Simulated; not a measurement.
The reference is C in the graphite type structure (space group P6_3/mmc, No. 194; a = 2.4581 Å, c = 6.5649 Å; layered, stacked along the Cartesian z axis). Axes: x lies along a and z along c of the hexagonal cell.

All numbers come from PBEsol-D3(BJ), scalar-relativistic without spin-orbit coupling, earlier PAW set.

Strains are applied to the cell and any free atomic positions relax; under biaxial strain the out-of-plane vector relaxes too.

One change was made to it. Results:

The shortest interatomic distance decreases by 0.048 Å, from 1.419 Å to 1.371 Å; the pressure (mean of the normal stresses, compression positive) goes from zero to 36.5 GPa; the band gap is still zero.

Problem. What was done to the base?
A) biaxial strain −3.41 %, plane normal [001], relaxed out of plane
B) uniaxial strain ε_xx = +1.01 %
C) uniaxial strain ε_xx = −0.93 %

Solution. A, biaxial strain −3.41 %, plane normal [001], relaxed out of plane. For comparison, the pressure in the other runs: uniaxial strain ε_xx = −0.93 % gives 4.3 GPa; uniaxial strain ε_xx = +1.01 % gives -4.4 GPa.

All of these cells were run on a Γ-centred 15 × 15 × 5 k-mesh. Whether these cells are dynamically stable was not tested.
